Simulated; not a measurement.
## Defect calculation: Be on the B site (Be_B) in bulk hexagonal BN (AA')

Level of theory: PBE-D3(BJ), PAW (plane waves to 420 eV). Cell: 128 sites, 4×4×2 repeats of a cell of 4 atoms; final energies on a 2×2×2 Γ-centred mesh. Site at the start: the B site. Charged cells carry a point-charge image correction with potential alignment at far atoms. Dielectric constants: PBE linear response of the host. Host gap at this level: 4.23 eV. Finite-size and sampling errors can reach tenths of an eV here. The semilocal functional narrows the gap, so deep levels can fall outside it. Spin–orbit coupling is left out. Each state is the lowest found from its start.

Charges with a result: +1, 0, −1. Others weren't obtained, and one of them could lie lower, also by skipping a charge.

| charge | moment (μB) | point group | largest move off a lattice site (Å) | image correction with alignment (eV) | above the lowest spin state (eV) |
|---|---|---|---|---|---|
| +1* | fractional | – | 0.11 | – | 0.00 |
| +1† | not spin-polarised | – | 0.25 | 0.06 | 0.00 |
| 0 | 1.0 | D3h | 0.10 | 0.00 | 0.00 |
| −1 | not spin-polarised | D3h | 0.10 | 0.34 | 0.00 |

* At this level the carrier isn't localised at the defect: at charge +1 holes occupy the valence band. Such a state is shallow or no state of the defect, and this cell gives it no level.

† A state of higher energy that isn't settled.

Point groups are those of the whole cell at tolerances of 0.03 and 0.1 Å ("near" where only the looser one holds); none is given for unsettled states.

Starting moments that weren't kept: charge +1 began with 2 μB and ended with 1.2.

Transition levels above the valence-band maximum: ε(0/−1) = 0.66 eV. On the lower envelope of the bound states, inside the gap: (0/−1) at 0.66 eV.

Flagged in the runs: a doubtful potential alignment, a strain field that reaches the edge of the cell.

All states together cost roughly 5 core-hours.
